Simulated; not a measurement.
## Defect calculation: Nb interstitial in silicon

All values below come from PBE, PAW (plane waves to 420 eV). The supercell holds 64 host sites (2×2×2 repeats of the unit cell), with a 2×2×2 shifted k-point sampling for the final energies. Site at the start: void with 4Si nearest. Energies of charged states are corrected for periodic images (point charge plus alignment at distant sites). Dielectric constants: PBE linear response of the host. Host gap at this level: 0.61 eV. A cell of this size leaves errors of a few tenths of an eV. Levels are measured in PBE's own, too narrow, gap. Spin–orbit coupling is left out. Each state is the lowest found from its start.

Formation energies E_f are given with the Fermi level at the valence-band maximum. Chemical conditions: impurity bounded by its compound with the host (Δμ(Nb) = -1.10 eV, bounded by Nb5Si3 (I4/mcm); only phases computed here count; NbSi2, the silicide that coexists with silicon, isn't among them, so the true limit on Nb is lower and E_f there is higher than listed). Reference phases: Nb: bcc Nb.

The name describes the start; the neighbours show where the added atom ended.

| charge | moment (μB) | largest move off a lattice site (Å) | neighbours of the added atom at the end (Å) | image correction with alignment (eV) | E_f, impurity bounded by its compound with the host (eV) | above the lowest spin state (eV) |
|---|---|---|---|---|---|---|
| +2† | 1.0 | 0.15 | Si 2.48, Si 2.48, Si 2.50, Si 2.50 | 1.03 | – | 0.00 |
| +2† | 1.0 | 0.15 | Si 2.48, Si 2.48, Si 2.50, Si 2.50 | 1.03 | – | 0.00 |
| +1† | 2.0 | 0.12 | Si 2.49, Si 2.49, Si 2.49, Si 2.49 | 0.41 | – | 0.00 |
| +1† | not spin-polarised | 0.18 | Si 2.46, Si 2.47, Si 2.52, Si 2.52 | 0.40 | – | 0.04 |
| 0† | 1.0 | 0.14 | Si 2.47, Si 2.47, Si 2.50, Si 2.50 | 0.00 | 3.18 | 0.00 |
| 0† | 1.0 | 0.14 | Si 2.47, Si 2.47, Si 2.50, Si 2.50 | 0.00 | 3.18 | 0.00 |
| −1† | not spin-polarised | 0.11 | Si 2.48, Si 2.48, Si 2.48, Si 2.48 | -0.17 | – | 0.00 |
| −1† | 0.0 | 0.11 | Si 2.48, Si 2.48, Si 2.48, Si 2.48 | -0.17 | – | 0.00 |

† Not settled in this cell, so no level is given: charge +2: a level filled in part, carriers not clearly localised, level within 0.1 eV of a band edge or past it; charge +1: a level filled in part, carriers not clearly localised; charge 0: carriers not clearly localised; charge 0: carriers not clearly localised; charge −1: carriers not clearly localised, level within 0.1 eV of a band edge or past it.

Starting moments that weren't kept: charge +2 began with 3 μB and ended with 1.0; charge +1 began with 4 μB and ended with 2.0; charge 0 began with 5 μB and ended with 1.0; charge −1 began with 4 μB and ended with 0.0.
